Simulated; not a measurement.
A periodic model of amorphous Ge₁₆Sb₈Se₃₂: The frame is taken from the quench, at a set temperature of 300 K (mean kinetic temperature of the stretch 306 K), run with the CHGNet potential and a short-range wall. The volume is set by the preparation, not predicted. It is a model cell: composition and starting density were chosen by hand, and all elements were melted together. Levels lie close to the Fermi energy in this frame, and no moments were tried. The stretch lasted under a few ps.

```
Ge2SbSe4
1.0
   11.79243     0.00000     0.00000
    0.00000    11.79243     0.00000
    0.00000     0.00000    11.79243
Ge Sb Se
16 8 32
Direct
  0.51923   0.66806   0.17535
  0.48383   0.64885   0.65171
  0.42811   0.39535   0.99954
  0.15887   0.50691   0.50508
  0.66878   0.78560   0.37809
  0.05378   0.72124   0.59666
  0.97439   0.83374   0.06330
  0.23805   0.93864   0.98944
  0.78151   0.24413   0.66453
  0.04796   0.48110   0.95129
  0.83197   0.14961   0.97534
  0.17915   0.22001   0.07548
  0.03334   0.19036   0.69487
  0.13323   0.02127   0.49042
  0.98883   0.81802   0.77031
  0.77958   0.15313   0.26644
  0.66915   0.44105   0.78462
  0.82046   0.65063   0.04261
  0.68441   0.92433   0.14599
  0.85195   0.40066   0.36206
  0.04673   0.07038   0.25111
  0.39541   0.95698   0.50138
  0.42962   0.38895   0.41823
  0.58805   0.90922   0.72697
  0.45087   0.47415   0.74222
  0.42979   0.21698   0.13857
  0.68678   0.42339   0.55949
  0.94996   0.21253   0.40118
  0.25515   0.32322   0.51751
  0.35651   0.54352   0.15683
  0.83829   0.93851   0.90954
  0.93435   0.37200   0.74919
  0.43329   0.61798   0.46135
  0.71881   0.60490   0.26501
  0.87611   0.64572   0.80227
  0.81880   0.92499   0.32257
  0.87080   0.05400   0.64638
  0.08118   0.09518   0.93413
  0.58025   0.20984   0.32406
  0.66057   0.21461   0.85223
  0.40057   0.08784   0.98330
  0.78202   0.31758   0.12189
  0.52999   0.09859   0.58491
  0.61630   0.72727   0.00030
  0.19287   0.59903   0.67941
  0.26485   0.07538   0.33062
  0.12469   0.74363   0.92010
  0.26013   0.07200   0.65133
  0.93289   0.61508   0.47626
  0.38829   0.82065   0.75297
  0.49107   0.86398   0.24220
  0.67244   0.73676   0.61143
  0.24408   0.34758   0.92352
  0.16819   0.82736   0.46349
  0.13738   0.85563   0.20779
  0.03145   0.38930   0.13069
```

Level of theory: PBE-D3(BJ), scalar-relativistic without spin-orbit coupling, PAW (unnamed code default set, large-core Se) (plane waves to 420 eV). Sampling: one k-point at (1/4, 1/4, 1/4); Fermi-Dirac width 0.05 eV; no spin polarisation. One k-point is coarse where levels lie close to the Fermi energy, as here: forces can move by some tenths of an eV/Å on a denser mesh.

Task: What static pressure (without the ions' kinetic part) does the frame have on this sampling and cutoff?

Result: -0.41 GPa

Task: Give the DFT forces beside those of the CHGNet potential, and the mean absolute difference of the components.

Result: 
```
atom     Fx     Fy     Fz  Fx CHGNet  Fy CHGNet  Fz CHGNet
----  -----  -----  -----  ---------  ---------  ---------
Ge1    0.39  -0.76   0.22       0.09      -0.26      -0.06
Ge2   -0.31   0.78   0.05      -0.06       0.73       0.10
Ge3    0.76   0.36   0.65       0.17       0.31       0.61
Ge4   -0.03   0.28  -1.01      -0.42       0.07      -0.52
Ge5   -0.13  -0.53   0.39      -0.25      -0.09      -0.05
Ge6   -0.11   0.19  -0.22      -0.33      -0.02      -0.04
Ge7    0.24  -0.32  -0.46       0.18      -0.16      -0.09
Ge8   -0.50   0.04   0.43      -0.34       0.22       0.16
Ge9   -0.22  -0.59   0.01      -0.23      -0.02       0.16
Ge10   0.55   0.00  -0.62       0.03      -0.05      -0.27
Ge11   0.32   0.06   0.05       0.03       0.26       0.04
Ge12  -0.12   0.18   0.42      -0.16       0.04       0.04
Ge13   0.28  -0.55   0.35       0.05      -0.29       0.16
Ge14  -0.94   1.02   0.29       0.03       0.76       0.29
Ge15  -0.50   0.40   0.81      -0.23       0.08       0.26
Ge16  -0.66   0.04  -0.58      -0.54       0.54      -0.17
Sb17   0.27   0.59   0.60       0.17       0.01      -0.02
Sb18   0.43  -0.55  -0.45       0.18      -0.05      -0.35
Sb19   0.20   1.10  -1.01      -0.03       0.11      -0.35
Sb20  -0.33   0.91  -0.37      -0.40       0.76      -0.05
Sb21   0.50  -0.84  -0.46       0.40      -0.44      -0.59
Sb22  -0.93  -0.26   0.18      -0.09      -0.17       0.06
Sb23   0.48   0.52  -0.07       0.75       0.26      -0.36
Sb24   0.46   1.09   0.28      -0.10       0.32      -0.02
Se25  -0.05  -0.25   0.43      -0.01      -0.32       0.25
Se26  -0.18  -0.01  -0.12      -0.19       0.14      -0.40
Se27  -0.30  -0.33  -0.20       0.21      -0.35       0.02
Se28   0.04   0.33   1.19       0.01       0.03       0.43
Se29   0.01  -0.61   0.20      -0.37      -0.21       0.27
Se30   0.42   0.10  -0.02       0.41      -0.04      -0.18
Se31   0.02  -0.16   0.37      -0.10      -0.19       0.26
Se32  -0.14  -0.27   0.05       0.20      -0.32       0.06
Se33  -0.54   0.06  -0.85      -0.23      -0.20      -0.36
Se34  -0.98   0.35   0.03      -0.30       0.09      -0.14
Se35  -0.43  -0.07   0.43      -0.15       0.07       0.61
Se36   0.45  -0.39   0.45       0.22      -0.19       0.18
Se37   0.65  -0.07   0.10       0.12       0.53       0.04
Se38  -0.17  -0.14  -0.19       0.09      -0.11       0.15
Se39   0.55  -0.35  -0.17       0.47      -0.04       0.32
Se40  -0.11   0.22  -0.57       0.27       0.03      -0.26
Se41   0.40  -0.14   0.05       0.13      -0.16      -0.11
Se42  -0.09   0.30   0.45       0.02      -0.36       0.21
Se43   1.31   0.07   0.35       0.44      -0.04       0.28
Se44  -0.19  -0.02  -0.76      -0.14      -0.04      -0.12
Se45   0.19  -0.23   0.71       0.28      -0.25       0.48
Se46   0.62   0.42   0.09      -0.21       0.19       0.02
Se47  -0.58   0.39   0.32      -0.10       0.21       0.34
Se48  -0.10  -0.57  -0.22      -0.38      -0.13       0.04
Se49  -0.15  -0.30  -0.19       0.17      -0.38      -0.15
Se50   0.11  -0.70  -0.59       0.30      -0.29      -0.14
Se51  -0.50  -0.01   0.36      -0.11      -0.05       0.11
Se52   0.05  -0.22   0.45       0.07      -0.06       0.12
Se53  -0.50   0.50  -0.94      -0.40       0.23      -0.50
Se54   0.45  -1.16  -0.36       0.39      -0.76      -0.19
Se55  -0.37   0.40  -0.84      -0.23       0.12      -0.68
Se56   0.00  -0.28   0.53       0.21      -0.08       0.07
```
(forces in eV/Å)
Mean absolute difference 0.267 eV/Å against an r.m.s. DFT component of 0.48 eV/Å.
